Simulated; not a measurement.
Zinc-blende InN (metastable phase) was calculated with revPBE (PAW).

Run with plane-wave cutoff 520 eV, 24×24×24 k mesh, Fermi–Dirac smearing 0.05 eV, scalar-relativistic PAW data made under PBE.

Computed at the level's own relaxed cell.

```yaml
crystal:
  lattice:
    - [0.00000, 2.53975, 2.53975]
    - [2.53975, 0.00000, 2.53975]
    - [2.53975, 2.53975, 0.00000]
  atoms:
    - { symbol: In, position: [0.00000, 0.00000, 0.00000] }
    - { symbol: N, position: [0.75000, 0.75000, 0.75000] }
```

### Question
Give the elastic tensor (Voigt notation, GPa, ions relaxed, in the Cartesian axes of the cell as printed).

### Answer

```
  152.6    95.6    95.6     0.0     0.0     0.0
   95.6   152.6    95.6     0.0     0.0     0.0
   95.6    95.6   152.6     0.0     0.0     0.0
    0.0     0.0     0.0    76.3     0.0     0.0
    0.0     0.0     0.0     0.0    76.3     0.0
    0.0     0.0     0.0     0.0     0.0    76.3
```

Note: the solid has no gap at this level, though real InN is a semiconductor.

Computed values are for the static lattice.

The program is an electronic-structure code.
